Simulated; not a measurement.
This concerns the formation energy of Ge2Sb2Te5 (R-3m) from the elements. Reaction: 2 Sb (R-3m) + 2 Ge (diamond) + 5 Te (P3₁21) → Ge2Sb2Te5 (R-3m). The sign is products less reactants. The value is per atom of the solid.

Ge2Sb2Te5 (R-3m), 9 atoms in the cell; this is a structure built by hand that this text hasn't matched to a measured one; metallic (partly filled levels) with PBE, k-point mesh 10×10×10 on the run's own vectors.
```yaml
crystal:
  lattice:
    - [-2.10215, 3.64103, 0.00000]
    - [-4.20430, 0.00000, 0.00000]
    - [-2.10215, 1.21368, 17.97743]
  atoms:
    - { symbol: Ge, position: [0.61121, 0.61121, 0.16637] }
    - { symbol: Ge, position: [0.38879, 0.38879, 0.83363] }
    - { symbol: Sb, position: [0.20372, 0.20372, 0.38883] }
    - { symbol: Sb, position: [0.79628, 0.79628, 0.61117] }
    - { symbol: Te, position: [0.90268, 0.90268, 0.29196] }
    - { symbol: Te, position: [0.50000, 0.50000, 0.50000] }
    - { symbol: Te, position: [0.09732, 0.09732, 0.70804] }
    - { symbol: Te, position: [0.69522, 0.69522, 0.91433] }
    - { symbol: Te, position: [0.30478, 0.30478, 0.08567] }
```

Sb (R-3m), 2 atoms in the cell, k-point mesh 10×10×10 on the run's own vectors. Conventional cell: a = b = 4.324 Å, c = 11.050 Å, α = β = 90.00°, γ = 120.00°.

Ge (diamond, Fd-3m), 2 atoms in the cell, k-point mesh 10×10×10 on the run's own vectors. Conventional cell: a = b = c = 5.7003 Å, α = β = γ = 90.00°.

Te (P3₁21), 3 atoms in the cell, k-point mesh 12×12×6 on the run's own vectors. Conventional cell: a = b = 4.3171 Å, c = 5.9673 Å, α = β = 90.00°, γ = 120.00°.

Plane-wave PAW calculations with the program, its PAW set soft_1, cutoff 420 eV, 500 eV for r2SCAN. The structures are at rest with PBE+D3(BJ); other levels are single points on them. Neutral cells; Fermi-Dirac smearing of at most 0.05 eV in the solids, energies taken to zero width. The lattices are those relaxed with PBE+D3(BJ), so at other levels the solids can be strained, which adds to the spread. A dispersion term (D3(BJ), or D4 for r2SCAN) was computed beside these levels and is taken off wherever the name lacks it. Space groups of crystals are read within 0.01 Å. Nuclei at rest; no vibrational terms. Cells are local rest points, mostly with their start's symmetry. The runs are scalar-relativistic, without spin-orbit coupling.

Problem. What is the computed value (PBE)?

Solution. -0.10 eV/atom, for 2 Sb (R-3m) + 2 Ge (diamond) + 5 Te (P3₁21) → Ge2Sb2Te5 (R-3m).

Problem. How does the value move with the functional?

Solution. 
```json
[
 {"Level": "r2SCAN+D4", "value (eV/atom)": "-0.08", "less PBE": "0.02"}
]
```

The levels shown span 0.02 eV/atom, from PBE (-0.10) to r2SCAN+D4 (-0.08).
